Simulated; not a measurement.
Subject: the formation energy of NiC2(SN)2 (C2/m) from the elements. Reaction: 2 S (Fddd) + 2 C (graphite) + Ni (fcc) + N2 (gas) → NiC2(SN)2 (C2/m). Negative: the products are lower in energy. The value is per atom of the solid.

NiC2(SN)2 (C2/m), 7 atoms in the cell; this is a cell whose start was taken from, or built on, an entry of a structure database, and that this text hasn't matched to a measured one; spin state with PBE: net moment 2.0 μB a cell, k-point mesh 10×10×6 on the run's own vectors.
```yaml
crystal:
  lattice:
    - [0.00000, -3.60911, 0.00000]
    - [-5.19528, 1.80456, -0.05625]
    - [1.77056, 0.00000, -5.80152]
  atoms:
    - { symbol: Ni, position: [0.00000, 0.00000, 0.00000] }
    - { symbol: N, position: [0.13205, 0.26411, 0.83112] }
    - { symbol: N, position: [0.86795, 0.73589, 0.16888] }
    - { symbol: C, position: [0.23486, 0.46973, 0.78674] }
    - { symbol: C, position: [0.76514, 0.53027, 0.21326] }
    - { symbol: S, position: [0.38274, 0.76548, 0.73669] }
    - { symbol: S, position: [0.61726, 0.23452, 0.26331] }
```

S (Fddd), 32 atoms in the cell, k-point mesh 4×4×4 on the run's own vectors. Conventional cell: a = 10.321 Å, b = 12.692 Å, c = 24.375 Å, α = β = γ = 90.00°.

C (graphite, P6₃/mmc), 4 atoms in the cell, k-point mesh 18×18×6 on the run's own vectors. Conventional cell: a = 2.4650 Å, b = 2.4650 Å, c = 6.7419 Å, α = 90.00°, β = 90.00°, γ = 120.00°.

Ni (fcc, Fm-3m), 1 atom in the cell; spin state with PBE: net moment 0.6 μB a cell, k-point mesh 30×30×30 on the run's own vectors. Conventional cell: a = b = c = 3.480 Å, α = β = γ = 90.00°.

An isolated N2 molecule (singlet) in a box of 11 × 11 × 13 Å.

Plane-wave PAW calculations with the program, its default PAW set, cutoff 420 eV. The structures are at rest with PBE+D3(BJ). Neutral cells; Fermi-Dirac smearing of at most 0.10 eV in the solids, energies taken to zero width. Larger cells are relaxed from a start prepared with the learned potential CHGNet, on a coarser mesh till forces fall under 0.03 eV/Å, which some starts already meet. Nuclei at rest; no vibrational terms. No structure search was made; lower ones may exist. No Hubbard U is applied. Spin states are those reached from the starting moments, not proven ground states. Where moments are parallel, another order may lie lower.

### Question
Estimate the value that PBE+D3(BJ) returns for this input.

### Answer
0.22 eV/atom, for 2 S (Fddd) + 2 C (graphite) + Ni (fcc) + N2 (gas) → NiC2(SN)2 (C2/m).
